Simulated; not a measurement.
Take CsPbF3 in the cubic perovskite structure (space group Pm-3m, No. 221; a = 4.814 Å) as the base. Axes: x, y, z lie along the cube axes.

Perturbation: uniaxial strain ε_xx = +2.18 %, all other strain components held at zero, atoms relaxed at fixed cell.

Levels (PAW): PBEsol (420 eV, scalar-relativistic without spin-orbit coupling); PBEsol+SOC (420 eV, spin-orbit coupling included).

The geometry is relaxed with PBEsol.

PBEsol band gap: 2.64 eV
PBEsol gap character: direct at A
PBEsol pressure: -0.87 GPa

With PBEsol+SOC at the same geometry, the band gap decreases by 1.03 eV to 1.61 eV; the gap character stays direct at A; the pressure drops by 0.10 GPa (-0.87 GPa → -0.97 GPa).

Single points use the geometry relaxed with PBEsol. Differences between runs with and without spin-orbit coupling are approximate. With Pb present, leaving out spin-orbit coupling can change the band edges. No phonon test of stability was made. Many cubic perovskites are stable only at high temperature; tilts and polar distortions were not tested. k-point labels follow each cell's own Brillouin zone.
